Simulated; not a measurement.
Start from LiF in the rock salt structure (space group Fm-3m, No. 225; a = 4.068 Å). Axes: x, y, z lie along the cube axes.

Calculations: unnamed code, PBE, PAW, cutoff 420 eV, spin-orbit coupling left out.

Strains are applied to the cell and any free atomic positions relax; under biaxial strain the out-of-plane vector relaxes too.

One change was made to it. Results:

```json
[
 {"quantity": "valence-band top at Γ (three highest levels, from the VBM)", "base": "–", "after": "0.00, -0.16, -0.16 eV"},
 {"quantity": "gap character", "base": "direct at Γ", "after": "direct at Γ"},
 {"quantity": "energy relative to the base (free energy F)", "base": "0 meV/atom", "after": "+5.1 meV/atom"}
]
```

Name the change that was made.
A. biaxial strain +2.50 %, plane normal [111], relaxed out of plane
B. biaxial strain +0.83 %, plane normal [111], relaxed out of plane
C. biaxial strain +1.67 %, plane normal [111], relaxed out of plane
D. biaxial strain −1.67 %, plane normal [111], relaxed out of plane
E. biaxial strain +0.42 %, plane normal [111], relaxed out of plane

A, biaxial strain +2.50 %, plane normal [111], relaxed out of plane. For comparison, the valence-band top at Γ in the other runs: biaxial strain +0.42 %, plane normal [111], relaxed out of plane gives 0.00, -0.03, -0.03 eV; biaxial strain +0.83 %, plane normal [111], relaxed out of plane gives 0.00, -0.06, -0.06 eV; biaxial strain −1.67 %, plane normal [111], relaxed out of plane gives 0.00, 0.00, -0.13 eV; biaxial strain +1.67 %, plane normal [111], relaxed out of plane gives 0.00, -0.11, -0.11 eV.

Whether these cells are dynamically stable was not tested. k-point labels follow each cell's own Brillouin zone.
